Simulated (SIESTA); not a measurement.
Input and output of a self-consistent single point for N2 (P2_13, 8 atoms in the cell) (SIESTA).

Method of the run: GGA PBE, numerical atomic orbitals DZP, PseudoDojo PBE standard norm-conserving potentials (rewritten from UPF to PSML) (SIESTA 5.4.2).

The change in words: lattice scaled by 0.98. Reference geometry:
```
N2
1.0
    5.81510     0.00000     0.00000
    0.00000     5.81510     0.00000
    0.00000     0.00000     5.81510
N
8
Direct
  0.06390   0.06390   0.06390
  0.43610   0.93610   0.56390
  0.56390   0.43610   0.93610
  0.93610   0.56390   0.43610
  0.95414   0.95414   0.95414
  0.54586   0.04586   0.45414
  0.45414   0.54586   0.04586
  0.04586   0.45414   0.54586
```

Reference input (self-consistent single point, DFT, GGA PBE, numerical atomic orbitals DZP, PseudoDojo PBE standard norm-conserving potentials (rewritten from UPF to PSML)): XC.functional = GGA; XC.authors = PBE; potentials = PseudoDojo PBE standard; PAO.BasisSize = DZP; PAO.EnergyShift = 0.005 Ry; MeshCutoff = 400 Ry; kgrid.MonkhorstPack = 6 6 6; OccupationFunction = FD; ElectronicTemperature = 0.02 eV; MaxSCFIterations = 150; SCF.Mixer.Method = Broyden; SCF.Mixer.Weight = 0.25. This run's input differs from it in these lines:

```diff
@@ -11,5 +11,5 @@
 %block LatticeVectors
-    10.988946387    0.000000000    0.000000000
-     0.000000000   10.988946387    0.000000000
-     0.000000000    0.000000000   10.988946387
+    10.769167460    0.000000000    0.000000000
+     0.000000000   10.769167460    0.000000000
+     0.000000000    0.000000000   10.769167460
 %endblock LatticeVectors
@@ -17,10 +17,10 @@
 %block AtomicCoordinatesAndAtomicSpecies
-     0.371584890    0.371584890    0.371584890  1
-     2.535965110    5.443515110    3.279134890  1
-     3.279134890    2.535965110    5.443515110  1
-     5.443515110    3.279134890    2.535965110  1
-     5.548419514    5.548419514    5.548419514  1
-     3.174230486    0.266680486    2.640869514  1
-     2.640869514    3.174230486    0.266680486  1
-     0.266680486    2.640869514    3.174230486  1
+     0.364153192    0.364153192    0.364153192  1
+     2.485245808    5.334644808    3.213552192  1
+     3.213552192    2.485245808    5.334644808  1
+     5.334644808    3.213552192    2.485245808  1
+     5.437451124    5.437451124    5.437451124  1
+     3.110745876    0.261346876    2.588052124  1
+     2.588052124    3.110745876    0.261346876  1
+     0.261346876    2.588052124    3.110745876  1
 %endblock AtomicCoordinatesAndAtomicSpecies
```

The program printed (abridged):

```
        iscf     Eharris(eV)        E_KS(eV)     FreeEng(eV)     dDmax    Ef(eV) dHmax(eV)
   scf:    1    -2272.687085    -2253.014564    -2253.014564  0.536736 -5.551612  1.540913
   scf:    2    -2253.377316    -2253.203668    -2253.203668  0.028894 -5.192081  0.930769
   scf:    3    -2253.404561    -2253.323679    -2253.323679  0.048492 -4.630436  0.040187
   scf:    4    -2253.327329    -2253.325588    -2253.325588  0.006381 -4.626076  0.016833
   scf:    5    -2253.325899    -2253.325756    -2253.325756  0.003215 -4.607058  0.005349
   scf:    6    -2253.325794    -2253.325777    -2253.325777  0.000754 -4.602289  0.001352
   scf:    7    -2253.325778    -2253.325778    -2253.325778  0.000190 -4.602334  0.000083
   scf:    8    -2253.325778    -2253.325778    -2253.325778  0.000013 -4.602307  0.000071
SCF Convergence by DM+H criterion
max |DM_out - DM_in|         :     0.0000127871
max |H_out - H_in|      (eV) :     0.0000710293
SCF cycle converged after 8 iterations

Using DM_out to compute the final energy and forces

siesta: E_KS(eV) =            -2253.3258

siesta: E_KS - E_eggbox =     -2253.3258

siesta: Atomic forces (eV/Ang):
     1    4.540385    4.540385    4.540385
     2   -4.540385   -4.540385    4.540385
     3    4.540385   -4.540385   -4.540385
     4   -4.540385    4.540385   -4.540385
     5   -4.556061   -4.556061   -4.556061
     6    4.556061    4.556061   -4.556061
     7   -4.556061    4.556061    4.556061
     8    4.556061   -4.556061    4.556061
   Tot   -0.000000   -0.000000   -0.000000
   Max    4.556061
   Res    4.548230    sqrt( Sum f_i^2 / 3N )
   Max    4.556061    constrained

   [... lines left out ...]
siesta: FreeEng =     -2253.325778
siesta: Cell volume =        185.075866 Ang**3
siesta:          83.69260331        433.96990543  kBar
   [... lines left out ...]
   [... 13 lines left out ...]

mulliken: Qtot =       40.000

Mulliken Atomic Populations:
Atom #   charge [q] valence [e]  Species
     1    -0.002796    5.002796  N
     2    -0.002796    5.002796  N
     3    -0.002796    5.002796  N
     4    -0.002796    5.002796  N
     5     0.002796    4.997204  N
     6     0.002796    4.997204  N
     7     0.002796    4.997204  N
     8     0.002796    4.997204  N
 Total     0.000000
```

The run converged in 8 iterations. Against the reference run the free energy rises by 51.9 meV/atom, the pressure goes from 3.35 to 8.37 GPa, the largest force goes from 4.051 to 7.891 eV/Å and the gap on the mesh goes from 7.650 to 7.837 eV.

The starting cell comes from a database of computed structures (which also holds hypothetical and non-ambient phases and stackings), without a prior relaxation at this level. For this run, on top of that: lattice scaled by 0.98. Values carry the incompleteness of an atom-centred basis. The fractional coordinates were held fixed, so the N–N bonds shrink by the same factor as the lattice. The pressure of about 8 GPa and the rise in energy come mainly from these squeezed bonds, and don't show how far the molecular packing is from its equilibrium volume. Forces in this geometry exceed 1 eV/Å.
